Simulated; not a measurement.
The complex Pd vacancy + Pd vacancy in fcc Pd (the Pd site; Pd 2.79 Å away) and its isolated parts, neutral cells.

These are PBE, PAW (plane waves to 420 eV) values and carry that method's errors. Set-up: 32-site cell; 6×6×6 shifted k-points; energies good to tenths of an eV; the relaxation kept the symmetry of the starting site.

```json
[
 {"defect": "Pd vacancy", "charge": "0", "E_f, elements as references (eV)": "1.23"},
 {"defect": "Pd vacancy", "charge": "0", "E_f, elements as references (eV)": "1.23"},
 {"defect": "Pd vacancy + Pd vacancy", "charge": "0", "E_f, elements as references (eV)": "2.45"}
]
```

Binding energy, the parts less the complex: 1.23 + 1.23 − (2.45) = 0.01 eV, within the error of this cell, so no clear binding.
